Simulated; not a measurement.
Response to strain and stress in TaC

Take TaC in the rock salt structure (space group Fm-3m, No. 225; relaxed with 0.1 eV smearing) as the base.

```yaml
crystal:
  lattice:
    - [0.00000, 2.23793, 2.23793]
    - [2.23793, 0.00000, 2.23793]
    - [2.23793, 2.23793, 0.00000]
  atoms:
    - { symbol: C, position: [0.00000, 0.00000, 0.00000] }
    - { symbol: Ta, position: [0.50000, 0.50000, 0.50000] }
```

Cartesian axes are those of the cell as printed.

Atoms relax in every strained cell; under biaxial strain the out-of-plane vector relaxes, under stress the whole cell.

All numbers come from PBE, scalar-relativistic without spin-orbit coupling.

Candidates:
(a) isotropic strain +5.07 %
(b) biaxial strain +1.73 %, plane normal [111]
(c) isotropic strain +1.74 %
(d) 5 GPa uniaxial tension along z

Notes on the quantities. energy relative to the base: free energy F.

Order them by energy relative to the base, highest first.

(a) isotropic strain +5.07 % (+0.223 eV/atom), (c) isotropic strain +1.74 % (+29 meV/atom), (b) biaxial strain +1.73 %, plane normal [111] (+12 meV/atom), (d) 5 GPa uniaxial tension along z (+1.3 meV/atom)

Relaxations keep the symmetry that start and load share; stability was not tested. So far from ambient conditions the real material may have changed phase.
